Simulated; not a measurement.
## NiO under a change: ↑↓ start, q = (0, 0, 1/2), 4 atoms

Start from NiO in the rock salt structure (space group Fm-3m, No. 225; a = 4.204 Å; ferromagnetic).

One thing is altered: the moments start antiparallel in the pattern ↑↓ in a 4-atom cell (cell doubled with q = (0, 0, 1/2) in the reciprocal basis of the base), and the cell is relaxed again.

Level of theory: DFT with PBEsol+U (U_eff on d states: Ni 6.20 eV), PAW potentials and a 420 eV plane-wave cutoff, no SOC. k-mesh 13×13×13 (Γ-centred); smearing 0.05 eV (Fermi–Dirac).

| quantity | base | changed | shift |
|---|---|---|---|
| space group (of the atoms, moments ignored) | Fm-3m (No. 225) | R-3m (No. 166) | – |
| shortest interatomic distance | 2.102 Å | 2.092 Å | -0.010 Å |
| energy relative to the base (σ→0) | 0 meV/atom | -54 meV/atom | -54 meV/atom |
| band gap | 1.93 eV | 2.98 eV | +1.057 eV |
| gap character (in this cell's own zone, which can be folded) | – | indirect, T → Γ | – |
| magnetic state | ferromagnetic | antiferromagnetic (moments cancel) | – |
| largest site moment | 1.72 μB | 1.65 μB | -0.065 μB |

Other magnetic orders, which the real material may have, were not ruled out. Stability against distortions was not tested. Where the two band edges lie in opposite spin channels, the gap is a spin-flip gap. In its common phase, real NiO is an antiferromagnetic insulator at low temperature. The U values are a database's picks, fitted on other projectors than the ortho-atomic ones used here. k-point labels follow each cell's own Brillouin zone.
